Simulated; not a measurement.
Unnamed-code run on La3Al (Pm-3m, 4 atoms in the cell): self-consistent single point.

Level of theory: PBEsol with spin-orbit coupling, PAW files made with PBE (plane waves; the unnamed code).

```xyz
4
Lattice="4.9775 0.0000 0.0000 0.0000 4.9775 0.0000 0.0000 0.0000 4.9775" Properties=species:S:1:pos:R:3 pbc="T T T"
La     0.0000     2.4887     2.4887
La     2.4887     0.0000     2.4887
La     2.4887     2.4887     0.0000
Al     0.0000     0.0000     0.0000
```

Reference input (self-consistent single point, DFT, PBEsol, plane waves, PAW files made with PBE): basis.ecutwfc = 420 eV; kpoints.mp_grid.grid = 9 9 9; hamiltonian.xc = pbesol; hamiltonian.pseudopotentials = {kind: paw} (the program's default PAW files); scf.occupations.method = gaussian; scf.occupations.width = 0.2 eV. This run's input differs from it in these lines:

Unnamed-code input:
```diff
@@ -20,3 +20,6 @@
     paw: { folder: ./paw }
-    kind: paw
+    kind: paw_fr
+magnetization:
+  noncollinear: true
+  spin_orbit: true
 scf:
```

Output (repeated stretches shortened):

```
SCF iter   1: F=—  HF=-19025.846560 eV  |F-HF|=—  |Δ(HF+E_count)|=         —  Δρ=2.52e-2  dr2=1.46e0  dr2_m=0.00e0 (ungated)  ethr=3.10e-3  |M|=0.00e0 ∫|m|=0.00e0 μB  |m|>n=0.0e0 m-floor=0.0e0 τ_xc=0.0e0  β_m=0.30  ⟨swp⟩=4.8  Hψ=4932  notcnv=0
all-band conjugate gradients solve this SCF's bands
preconditioner: auto → Kerker (q_TF=auto, 2.222 Å⁻¹)
spin=Noncollinear: Kerker preconditioning applied to the charge; magnetization (m_x, m_y, m_z) channels mix plain (no charge-response kernel on spin).
   [... lines left out ...]
SCF iter   6: F=—  HF=-19025.351482 eV  |F-HF|=—  |Δ(HF+E_count)|=   1.51e-5  Δρ=3.86e-5  dr2=2.99e-6  dr2_m=0.00e0 (ungated)  ethr=2.40e-7  |M|=0.00e0 ∫|m|=0.00e0 μB  |m|>n=0.0e0 m-floor=0.0e0 τ_xc=0.0e0  β_m=0.94  ⟨swp⟩=2.5  Hψ=1166  notcnv=0
SCF iter   7: F=-19025.351482 eV  HF=-19025.351482 eV  |F-HF|=1.00e-8  |Δ(HF+E_count)|=   5.07e-7  Δρ=5.73e-6  dr2=4.23e-8  dr2_m=0.00e0 (ungated)  ethr=2.78e-10  |M|=0.00e0 ∫|m|=0.00e0 μB  |m|>n=0.0e0 m-floor=0.0e0 τ_xc=0.0e0  ⟨swp⟩=8.3  Hψ=4829  notcnv=0
SCF 1 converged in 7 iterations: F = -19025.351482 eV  dr2 = 4.23e-8
Magnetization: |M| = 0.0000 μB,  M = (+0.0000, +0.0000, +0.0000) μB
Absolute magnetization: 0.0000 μB (∫|m|)
  site 0: m = (+0.0000, +0.0000, +0.0000) μB, |m| = 0.0000 μB  (R = 1.45 Å)
  site 1: m = (+0.0000, +0.0000, +0.0000) μB, |m| = 0.0000 μB  (R = 1.45 Å)
  site 2: m = (+0.0000, +0.0000, +0.0000) μB, |m| = 0.0000 μB  (R = 1.45 Å)
  site 3: m = (+0.0000, +0.0000, +0.0000) μB, |m| = 0.0000 μB  (R = 1.45 Å)
Free energy (F): -19025.351482 eV
Internal energy: -19025.246714 eV  (E = F + TS)
E sigma→0 (E₀):  -19025.299098 eV
Entropy (-TS):   -0.104767 eV (-26.192 meV/atom)
Fermi energy:    10.644355 eV
--- Forces (eV/Å), atoms counted from 1 ---
  atom   1  La     0.00000000     0.00000000     0.00000000
   [... zero for the other atoms too ...]
--- Stress (GPa, compression-positive) ---
       -2.170044      -0.000000       0.000000
        0.000000      -2.170044       0.000000
        0.000000       0.000000      -2.170044
  P = ⅓ Tr σ = -2.1700 GPa (-21.700 kbar)
  The stress holds the Pulay correction. Without it, at fixed plane waves, as pw.x and ABINIT print it: P = -2.2022 GPa
```

The run converged in 7 iterations. Against the reference run the pressure moves little (-2.18 to -2.17 GPa).

The starting cell comes from a database of computed structures (which also holds hypothetical and non-ambient phases and stackings), without a prior relaxation at this level. The unnamed code's pressure includes its estimate of the finite-basis (Pulay) stress.
